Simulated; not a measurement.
## HfN: response to strain

The reference is HfN in the rock salt structure (space group Fm-3m, No. 225; a = 4.548 Å; relaxed with 0.1 eV smearing).

Strains are applied to the cell and any free atomic positions relax.

Calculations: Kohn–Sham DFT with the PBE functional, run with PAW and 420 eV plane waves, scalar-relativistic without spin-orbit coupling.

Candidates:
(a) isotropic strain −1.50 %
(b) isotropic strain +2.50 %
(c) isotropic strain −0.50 %

Notes on the quantities. energy relative to the base: free energy F.

Question: Order them by energy relative to the base, lowest first.

Answer: (c) isotropic strain −0.50 % (+2.2 meV/atom), (a) isotropic strain −1.50 % (+21 meV/atom), (b) isotropic strain +2.50 % (+50 meV/atom)

Whether these cells are dynamically stable was not tested. All final runs are without spin polarisation. An odd electron count without spin: HfN.
